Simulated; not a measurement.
The reference is CaF$_{2}$ in the fluorite structure (space group Fm-3m, No. 225; a = 5.4206 Å).

Perturbation: cell and atoms relaxed at a pressure of 7.5 GPa.

Levels (PAW): PBEsol (420 eV, no spin-orbit coupling); r2SCAN (500 eV, scalar-relativistic without spin-orbit coupling); HSE06 (420 eV, without spin-orbit coupling).

One geometry, relaxed with PBEsol, under each level:

```csv
level,band gap,lowest conduction level above the VBM at special points,electron mass,pressure
PBEsol,7.69 eV,Γ 7.69 eV; X 8.28 eV; U 8.56 eV; K 8.56 eV,0.55 mₑ (at Γ),7.49 GPa
r2SCAN,8.55 eV,Γ 8.55 eV; X 9.02 eV; U 9.32 eV; K 9.32 eV,0.57 mₑ (at Γ),9.05 GPa
HSE06,10.00 eV,Γ 10.00 eV; X 10.74 eV; U 11.05 eV,–,–
```

Single points use the geometry relaxed with PBEsol. Their cutoffs differ, which shifts pressures a little. The hybrid gap comes from the SCF mesh plus the semilocal run's edge points and a few special points and is an upper bound. Load acts through the strain it causes; cell and atoms are relaxed under it. Effective masses come from finite differences of ±0.01 Å⁻¹. No phonon test of stability was made. No other phases were tried under pressure.
